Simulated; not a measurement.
Si on the 1x1 (110) surface of bcc Mo, one in a 2x2 cell, energies for each (28.3 Å²). Energies are against bulk silicon, per atom (not a free Si atom), without zero-point or thermal terms; each row is named by its start.

These are PBE (plane waves to 420 eV, PAW) values and carry that method's errors.

Model: 17-atom slab, 6.5 Å thick at the start under the adsorbate (thin: gaps and levels are the slab's own), 6x6x1 mesh, Fermi-Dirac 0.1 eV, dipole correction, 8 atoms held, the rest relaxed; each run with such symmetry as its start has; spin where the adsorbate may keep a moment, no spin-orbit, no U, no dispersion correction.

A negative adsorption energy means that the adsorbate is more stable on the surface than in its reference. Starts that drift may end in the same place. Heights count from the host atoms within 0.3 Å of the top one.

```csv
starting site,E_ads (eV),height (Å),nearest host atom (Å),bonded to,Δ work function (eV),lateral drift (Å),moment (μB)
top Mo,0.66,2.27,Mo 2.34,Mo,0.36,0.0,0.0
hollow Mo-Mo-Mo,-0.88,1.76,Mo 2.44,4 Mo,0.34,0.6,–
bridge Mo-Mo (span 2.7 Å),-0.15,1.94,Mo 2.43,2 Mo,0.30,0.0,–
bridge Mo-Mo (span 3.2 Å),-0.88,1.76,Mo 2.44,4 Mo,0.34,0.0,–
```
